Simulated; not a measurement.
**ZnSe under a change: uniaxial strain ε_yy = +2.26 %**

Take ZnSe in the zinc blende structure (space group F-43m, No. 216; a = 5.634 Å) as the base. Axes: x, y, z lie along the cube axes.

Now apply this change: the cell is stretched by 2.26 % along y with no lateral relaxation, atoms relaxed at fixed cell.

All numbers come from PBEsol (plane waves to 420 eV, PAW, spin-orbit coupling left out). Settings: 10×10×10 k-points, 0.05 eV Fermi–Dirac smearing.

```json
[
 {"quantity": "volume per atom", "base": "22.35 Å³", "changed": "22.85 Å³", "shift": "+0.505 Å³"},
 {"quantity": "shortest interatomic distance", "base": "2.439 Å", "changed": "2.458 Å", "shift": "+0.019 Å"},
 {"quantity": "energy relative to the base (free energy F)", "base": "0 meV/atom", "changed": "+3.1 meV/atom", "shift": "+3.1 meV/atom"},
 {"quantity": "pressure (mean of the normal stresses, compression positive)", "base": "0.00 GPa", "changed": "-1.40 GPa", "shift": "-1.393 GPa"},
 {"quantity": "band gap", "base": "1.24 eV", "changed": "1.12 eV", "shift": "-0.12 eV"},
 {"quantity": "gap character", "base": "direct at Γ", "changed": "direct at Γ", "shift": "–"},
 {"quantity": "electron mass", "base": "0.091 mₑ (at Γ)", "changed": "0.087 mₑ (at Γ)", "shift": "–"},
 {"quantity": "valence-band top at Γ (three highest levels, from the VBM)", "base": "0.00, 0.00, 0.00 eV", "changed": "0.00, 0.00, -0.09 eV", "shift": "–"},
 {"quantity": "valley order (the lowest conduction-band minima on the path, energy above the VBM, named in the base's zone)", "base": "Γ 1.24 eV; L along ⟨111⟩ 2.48 eV", "changed": "Γ 1.12 eV; L along [1-1-1] 2.41 eV", "shift": "–"},
 {"quantity": "stress (xx, yy, zz, yz, xz, xy; compression positive)", "base": "–", "changed": "(-1.11, -1.96, -1.11, 0.00, 0.00, 0.00) GPa", "shift": "–"}
]
```

Effective masses come from finite differences of ±0.01 Å⁻¹. No phonon test of stability was made. k-point labels follow each cell's own Brillouin zone.

The program is a quantum-chemistry and plane-wave code.
